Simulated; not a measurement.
## Response to strain in Ca

Base system: Ca in the fcc (Cu type) structure (space group Fm-3m, No. 225; relaxed with 0.1 eV smearing).

```
Ca
1.0
    0.00000     2.72790     2.72790
    2.72790     0.00000     2.72790
    2.72790     2.72790     0.00000
Ca
1
Direct
  0.00000   0.00000   0.00000
```

Cartesian axes are those of the cell as printed.

Strains are applied to the cell and any free atomic positions relax; under biaxial strain the out-of-plane vector relaxes too.

Level of theory: PBEsol/PAW, scalar-relativistic without spin-orbit coupling.

Notes on the quantities. energy relative to the base: free energy F.

| biaxial strain, plane normal [001], relaxed out of plane (%) | energy relative to the base (meV/atom) |
|---|---|
| 0 | 0.0 |
| 0.5 | 0.1 |
| 1 | 0.4 |
| 1.5 | 0.9 |
| 2 | 1.5 |
| 2.5 | ? |
| 3 | 3.0 |

### Question
Fit ΔE = Aε² + Bε³ (ε in %) to the rows shown and predict the withheld row.

### Answer
Least squares on the printed values gives A = 0.457 and B = -0.041 meV/atom (largest residual 0.0 meV/atom); this predicts 2.2 meV/atom, and the run gives 2.2 meV/atom, in agreement.

Stability against distortions was not tested.
